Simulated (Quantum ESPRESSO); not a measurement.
Input and output of a self-consistent single point for BeO (P6_3mc, 8 atoms in the cell) (Quantum ESPRESSO).

Computed with LDA (PZ), GBRV 1.5 ultrasoft (LDA) pseudopotentials (plane waves; Quantum ESPRESSO 7.5).

```
CELL_PARAMETERS angstrom
      2.68227     0.00000     0.00000
     -1.34113     2.32291     0.00000
      0.00000     0.00000     8.78105
ATOMIC_POSITIONS crystal
  Be 0.00000 0.00000 0.00000
  Be 0.00000 0.00000 0.50000
  Be 0.66667 0.33333 0.75018
  Be 0.33333 0.66667 0.25018
  O  0.00000 0.00000 0.81216
  O  0.00000 0.00000 0.31216
  O  0.66667 0.33333 0.56329
  O  0.33333 0.66667 0.06329
```

Reference input (self-consistent single point, DFT, LDA (PZ), plane waves, GBRV 1.5 ultrasoft (LDA) pseudopotentials): ecutwfc = 40 Ry; ecutrho = 200 Ry; occupations = smearing; smearing = cold; degauss = 0.0147 Ry; potentials = {Be: be_lda_v1.4.uspp.F.UPF, O: o_lda_v1.2.uspp.F.UPF}; K_POINTS = automatic 11 11 3 0 0 0; conv_thr = 1e-10 Ry; mixing_beta = 0.3. This run's input differs from it in these lines:

```diff
@@ -14,4 +14,4 @@
    ntyp = 2
-   ecutwfc = 40
-   ecutrho = 200
+   ecutwfc = 24
+   ecutrho = 120
    occupations = 'smearing'
```

Output, abridged:

```
     Self-consistent Calculation

     iteration #  1     ecut=    24.00 Ry     beta= 0.30

     total energy              =    -241.68400734 Ry
     estimated scf accuracy    <       0.89973364 Ry

     iteration #  2     ecut=    24.00 Ry     beta= 0.30

     total energy              =    -241.74892012 Ry
     estimated scf accuracy    <       0.11216911 Ry

     iteration #  3     ecut=    24.00 Ry     beta= 0.30

     total energy              =    -241.75043774 Ry
     estimated scf accuracy    <       0.02673244 Ry

   [... 6 blocks of this kind left out ...]

     iteration # 10     ecut=    24.00 Ry     beta= 0.30

     total energy              =    -241.75134076 Ry
     estimated scf accuracy    <          1.0E-09 Ry

     iteration # 11     ecut=    24.00 Ry     beta= 0.30
     End of self-consistent calculation

     the Fermi energy is     9.9669 ev

!    total energy              =    -241.75134094 Ry
     estimated scf accuracy    <          2.7E-11 Ry
     smearing contrib. (-TS)   =       0.00000000 Ry
     internal energy E=F+TS    =    -241.75134094 Ry

     convergence has been achieved in  11 iterations

     Forces acting on atoms (cartesian axes, Ry/au):

     atom    1 type  1   force =     0.00000000   -0.00000000    0.00601059
     atom    2 type  1   force =     0.00000000    0.00000000    0.00601059
     atom    3 type  1   force =     0.00000000    0.00000000   -0.00158697
     atom    4 type  1   force =     0.00000000    0.00000000   -0.00158697
     atom    5 type  2   force =     0.00000000    0.00000000    0.00398192
   [... lines left out ...]

     Total force =     0.015821     Total SCF correction =     0.000005

          total   stress  (Ry/bohr**3)                   (kbar)     P=    -1003.21
  -0.00678411   0.00000000   0.00000000         -997.98        0.00        0.00
   0.00000000  -0.00678411   0.00000000            0.00     -997.98        0.00
   0.00000000   0.00000000  -0.00689084            0.00        0.00    -1013.68

   JOB DONE.
```

The run converged in 11 iterations. Against the reference run the free energy goes up by 828 meV/atom, the pressure goes from -5.76 to -100.3 GPa, the largest force goes from 0.224 to 0.216 eV/Å and the gap on the mesh goes from 7.627 to 7.496 eV.

The starting cell was generated: these elements placed on a structure prototype, without a prior relaxation; it need not be a known phase or ordering of this composition. Its lattice was rescaled by a random factor within 2.5 % of one. At the lowered cutoff the pressure carries the error of an incomplete plane-wave basis.
